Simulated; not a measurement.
**Response to strain in CaSe**

Consider CaSe in the rock salt structure (space group Fm-3m, No. 225).

```xyz
2
Lattice="0.0000 2.9343 2.9343 2.9343 0.0000 2.9343 2.9343 2.9343 0.0000" Properties=species:S:1:pos:R:3 pbc="T T T"
Ca     0.0000     0.0000     0.0000
Se     2.9343     2.9343     2.9343
```

Cartesian axes are those of the cell as printed.

Strains are applied to the cell and any free atomic positions relax; under biaxial strain the out-of-plane vector relaxes too.

Method: Kohn–Sham DFT with the PBEsol functional, run with PAW and 420 eV plane waves, no spin-orbit coupling.

| biaxial strain, plane normal [001], relaxed out of plane (%) | band gap (eV) |
|---|---|
| -3 | 1.72 |
| -2.5 | 1.75 |
| -2 | 1.78 |
| -1.5 | 1.80 |
| -1 | 1.83 |
| -0.5 | ? |
| 0 | 1.88 |

Problem. Fit E_g = E₀ + Dε (ε in %) to the rows shown and predict the withheld row.

Solution. Least squares on the printed values gives E₀ = 1.88 eV, D = 52.9 meV per % of strain (largest residual 0.00 eV); this predicts 1.86 eV, and the run gives 1.85 eV, in agreement.

Stability against distortions was not tested.
